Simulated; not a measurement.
For InSe (P6₃/mmc, No. 194; start mp-20485; layered, in the space group of the known β polytype), PBE (plane waves, PAW) gives:

```
Quantity               Value
------------------  --------
lattice constant a   4.088 Å
c axis length       18.522 Å
```

**Question.** What does PBE-D4 (PAW) give for the same quantities?

**Answer.** 
- lattice constant a: 4.029 Å (decreases by 1.4 %)
- lattice parameter c: 16.723 Å (drops by 9.7 %)

Changes are worked out from the printed values.

Unless a cell is named, each level is at its own relaxed cell (PBE 33.50, PBE-D4 29.39 Å³/atom).

Caveats: the relaxation could not lower the start's symmetry, so the cell can be a saddle point above a distorted one (PBE, PBE-D4). The program's density-functional and Hartree–Fock values are scalar-relativistic unless marked +SOC, with PAW data made under PBE.

A start named mp-… is a Materials Project structure, which can be a computed phase never made.
